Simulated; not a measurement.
Related cells compared by their band gap.

Cell A: NaCl2 (fluorite, Fm-3m), 3 atoms in the cell; this is a structure built by hand that this text hasn't matched to a measured one, k-point mesh 10×10×10 on the run's own vectors.
```
CELL_PARAMETERS angstrom
      0.00000     3.35570     3.35570
      3.35570     0.00000     3.35570
      3.35570     3.35570     0.00000
ATOMIC_POSITIONS crystal
  Na 0.00000 0.00000 0.00000
  Cl 0.25000 0.25000 0.25000
  Cl 0.75000 0.75000 0.75000
```

Cell B: MgCl2 (fluorite, Fm-3m), 3 atoms in the cell; this is a structure built by hand that this text hasn't matched to a measured one, k-point mesh 10×10×10 on the run's own vectors.
```
MgCl2
1.0
    0.00000     3.18577     3.18577
    3.18577     0.00000     3.18577
    3.18577     3.18577     0.00000
Mg Cl
1 2
Direct
  0.00000   0.00000   0.00000
  0.25000   0.25000   0.25000
  0.75000   0.75000   0.75000
```

Computed with an electronic-structure code (plane waves, PAW), the program's default PAW set, cutoff 420 eV, 500 eV for r2SCAN. The structures are at rest with PBE; other levels are single points on them. HSE06 runs on coarser k-point meshes, its gaps mended by the PBE difference between the two meshes. Some cells are metallic or hold partly filled levels, where a hybrid on a coarse mesh is less sure. Neutral cells; Fermi-Dirac smearing of at most 0.05 eV in the solids, energies taken to zero width. The lattices are those relaxed with PBE, so at other levels the solids can be strained, which adds to the spread. A dispersion term ran beside these levels; it doesn't touch the electrons. Gaps are highest filled to lowest empty Kohn-Sham level on the run's k-point mesh, states of defects and surfaces included; edges off the mesh make the true gap smaller, and under 0.08 eV counts as none.

Problem. What does HSE06 give for the band gap of each cell (eV)?

Solution. 
```
system  HSE06
------  -----
A        none
B        4.51
```

With HSE06 the value of B exceeds that of A by 4.51 eV.

Problem. Does the picture change with the functional?

Solution. 
| cell | PBE | r2SCAN |
|---|---|---|
| A | none | none |
| B | 3.24 (indirect) | 4.08 (indirect) |

With PBE the value of B exceeds that of A by 3.24 eV. With r2SCAN the value of B exceeds that of A by 4.08 eV.

The program is a code for electronic structure.
